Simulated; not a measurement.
## AgIn(Se,S)2: Ag2In2S3Se

A 16-atom cell of AgIn(Se,S)2 started in the chalcopyrite structure, site fractions Se 0.250, S 0.750, short-range order -0.11 among the nearest mixed sites of the first mixed sublattice (0 is random, a negative value favours unlike neighbours), space group P1 at the end.

Level of theory: PBE (plane waves to 420 eV, PAW). Scalar-relativistic, without spin–orbit coupling; PBE gaps are too small against experiment. Its k-point mesh 4×4×2, Fermi–Dirac width 0.01 eV.

- volume per atom: 26.10 Å³
- Ag–S bonds (within 1.22 times the sum of covalent radii): 2.570 Å on average, from 2.543 to 2.585 (12)
- In–S bonds (within 1.22 times the sum of covalent radii): 2.517 Å on average, from 2.510 to 2.525 (12)
- Ag–Se bonds (within 1.22 times the sum of covalent radii): 2.691 Å on average, from 2.678 to 2.698 (4)
- In–Se bonds (within 1.22 times the sum of covalent radii): 2.621 Å on average, from 2.617 to 2.627 (4)
- PBE gap over the mesh and listed points off it: 0.23 eV

```
CELL_PARAMETERS angstrom
      5.98967     0.00050     0.01030
      0.00050     5.99305    -0.00944
      0.02002    -0.01835    11.63324
ATOMIC_POSITIONS crystal
  Ag 0.99165 0.01179 0.01130
  Ag 0.48391 0.48215 0.48848
  Ag 0.00646 0.49617 0.25015
  Ag 0.50053 0.02830 0.74965
  In 0.00132 0.99940 0.49592
  In 0.50879 0.49722 0.00431
  In 0.50497 0.99634 0.25002
  In 0.99832 0.49330 0.75005
  S  0.23524 0.24884 0.62173
  S  0.74616 0.74575 0.12893
  S  0.75467 0.25747 0.87891
  S  0.25089 0.76142 0.37177
  S  0.26920 0.24875 0.12799
  Se 0.74257 0.74537 0.62137
  S  0.75391 0.23799 0.37144
  Se 0.25142 0.74974 0.87798
```
